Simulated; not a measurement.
Consider ScAl₃ in the Cu3Au type structure (space group Pm-3m, No. 221; a = 4.1066 Å; relaxed with 0.1 eV smearing). Axes: x, y, z lie along the cube axes.

All numbers come from DFT with PBE, PAW potentials and a 420 eV plane-wave cutoff, without spin-orbit coupling, earlier PAW set.

Modification: uniaxial strain ε_yy = +1.50 %, all other strain components held at zero, atoms relaxed at fixed cell.

Problem. Predict the stress tensor and what it implies for the stiffness.

Solution. Stress of the strained cell less that of the base (GPa, compression positive):
```
   -0.6     0.0     0.0
    0.0    -2.6     0.0
    0.0     0.0    -0.6
```

Then −Δσ_ii/ε with ε = 0.0150 gives secant stiffness values (nonlinear terms included at this strain): C22 ≈ 172 GPa, C12 ≈ 37 GPa and C23 ≈ 37 GPa.

Whether these cells are dynamically stable was not tested. The final runs are not spin-polarised.
